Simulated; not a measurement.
Data:

Host crystal: beta Ga2O3, with a band gap (PBE, scalar-relativistic without spin-orbit coupling).

End structure of O2 on the 1x1 (100) surface of beta Ga2O3 (cut with top plane Ga + 2 O), one in a 2x1 cell, started at the site 'hollow Ga-O-O over Ga at depth 3.2 Å':

```xyz
42
Lattice="6.1668 0.0000 0.0000 0.0000 5.8773 0.0000 0.0000 0.0000 29.5000" Properties=species:S:1:pos:R:3 pbc="T T T"
O      1.5417     4.2007     9.6584
O      4.6251     4.2007     9.6584
O      1.5417     1.6669     9.6759
O      4.6251     1.6669     9.6759
Ga     0.0000     2.9364     9.9449
Ga     3.0834     2.9364     9.9449
Ga     1.5417    -0.0091    10.5482
Ga     4.6251    -0.0091    10.5482
O      0.0000     5.8561    11.6180
O      3.0834     5.8561    11.6180
O      0.0000     2.9586    11.8676
O      3.0834     2.9586    11.8676
Ga     1.5417     2.9242    12.8953
Ga     4.6251     2.9242    12.8953
Ga     0.0000     0.0596    13.6007
Ga     3.0834     0.0596    13.6007
O      1.5417     1.2818    13.7452
O      4.6251     1.2818    13.7452
O      1.5417     4.5595    13.8238
O      4.6251     4.5595    13.8238
O      0.0005     5.7331    15.6517
O      3.0829     5.7331    15.6518
O      0.0004     3.1360    15.7089
O      3.0828     3.1358    15.7091
Ga     1.5416     4.3550    15.8651
Ga     4.6249     4.3544    15.8646
Ga     0.0013     1.4971    16.5538
Ga     3.0818     1.4970    16.5546
O      1.5414     1.4639    17.5802
O      4.6251     1.4639    17.5746
O      1.5416     4.4387    17.8302
O      4.6251     4.4390    17.8283
Ga    -0.0007     4.4280    18.8919
Ga     3.0840     4.4280    18.8918
Ga     1.5401     1.4834    19.4957
Ga     4.6252     1.4830    19.4857
O     -0.0025     2.7525    19.7579
O      3.0854     2.7526    19.7584
O     -0.0023     0.2186    19.7739
O      3.0854     0.2185    19.7740
O      1.6096     1.4889    22.4278
O      2.6928     1.3965    22.9757
```

Model: 42-atom slab, 10.2 Å thick at the start under the adsorbate (thin: gaps and levels are the slab's own), 3x4x1 mesh, Fermi-Dirac 0.01 eV, dipole correction, 20 atoms held, the rest relaxed; no symmetry held; spin-polarised from one start with parallel moments (other orders not tried), ending with about 2.0 μB a cell; orders that need a larger cell were not tried, no spin-orbit, no U. At the end no host atom lies within bonding distance. In D3-corrected PBE it is, or lies within 0.03 eV of, the lowest of the starts that converged.

A negative adsorption energy means that the adsorbate is more stable on the surface than in its reference.

Estimate the change of the step from the bottom to the top vacuum level, against the clean slab that the program with PBE with D3(BJ) dispersion returns for this input.

-0.22 eV

Predict the adsorption energy against O2(g) from PBE with D3(BJ) dispersion.

-0.12 eV
